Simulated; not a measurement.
We consider SiF4 (I-43m, No. 217, 5 atoms in the cell), described by RPBE (plane waves, PAW).

Run with plane-wave cutoff 520 eV, 10×10×10 k mesh, Fermi–Dirac smearing 0.01 eV, scalar-relativistic PAW data made under PBE.

The cell is scaled about its equilibrium volume:

```tsv
V (Å³/atom)	P (GPa)	direct gap at Γ (eV)	smallest gap on the k mesh (eV)
22.359	0.06	7.981	7.776
22.825	0.04	7.962	7.771
23.291	-0.02	7.942	7.764
23.757	-0.03	7.926	7.760
24.223	-0.07	7.910	7.754
```

The fundamental gap (7.76 eV at the equilibrium volume, with added k points) lies elsewhere than Γ–Γ.

Note: the relaxation could not lower the start's symmetry, so the cell can be a saddle point above a distorted one.
